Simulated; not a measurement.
O on the 1x1 (0001) surface of hexagonal WC (cut with top plane W), one in a 2x1 cell, started at the site 'over C at depth 1.4 Å'

Host crystal: hexagonal WC, a metal or without a clear band gap (PBE).

These are PBE (plane waves to 420 eV, PAW) values and carry that method's errors.

Model: 15-atom slab, 8.4 Å thick at the start under the adsorbate (thin: gaps and levels are the slab's own), 6x12x1 mesh, Fermi-Dirac 0.1 eV, dipole correction, 6 atoms held, the rest relaxed; start symmetry kept, larger cells not searched; no spin, no spin-orbit, no U, no dispersion correction. At the end it is bonded to 3 W. In PBE it is, or lies within 0.03 eV of, the lowest of the starts that converged.

| Quantity | Result |
|---|---|
| adsorption energy against ½ O2(g) | -4.55 eV |
| work function of the top face | 5.41 eV |
| change of the work function | 0.51 eV |
| change of the step from the bottom to the top vacuum level, against the clean slab | 0.50 eV |
| energy released by relaxation | 1.28 eV |
| height of the binding atom over the mean of the host atoms within 0.3 Å of the top one | 1.211 Å |
| nearest host atoms of the binding atom (each atom of the cell listed once; one of the two W binds a second time through its periodic image) | W at 2.05 Å, W at 2.09 Å, C at 2.61 Å |
| largest move of a host atom | 0.02 Å |
| cost | very roughly 4 core-minutes |

A negative adsorption energy means that the adsorbate is more stable on the surface than in its reference.
